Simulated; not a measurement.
# A computed series for Zr: element substitutions

Base system: Zr in the hcp (Mg type) structure (space group P6_3/mmc, No. 194).

```
CELL_PARAMETERS angstrom
      3.18422     0.00000     0.00000
     -1.59211     2.75761     0.00000
      0.00000     0.00000     5.11671
ATOMIC_POSITIONS crystal
  Zr 0.33333 0.66667 0.75000
  Zr 0.66667 0.33333 0.25000
```

Each row replaces one element on all its sites; cell and atoms are relaxed.

Calculations: unnamed code, PBEsol, PAW, cutoff 420 eV, without spin-orbit coupling.

Base values:

The volume per atom is 22.46 Å³.

Task: The aim is a volume per atom between 17.65 Å³ and 19.01 Å³. Which of these changes reaches it?
A) Zr → Nb
B) Zr → Mn
C) Zr → Y
D) Zr → Sr

Result: A, Zr → Nb. It gives 18.03 Å³; Zr → Y gives 31.34 Å³; Zr → Sr gives 52.34 Å³; Zr → Mn gives 10.32 Å³. Changes not listed may reach it too

No symmetry-breaking start was tried, so stability is untested. For Nb and Mn in this form, whether it has been made was not checked. Starting moments died away, wholly or in part, for Zr → Mn; another magnetic solution may exist. The final runs are not spin-polarised. Nb kept the space group and atomic sites of hcp on relaxing, but its cell stretched markedly along c relative to a. This is not the structure that Nb has at room temperature and ambient pressure. This is not the structure that Sr has at room temperature and ambient pressure. This is not the structure that Mn has at room temperature and ambient pressure.
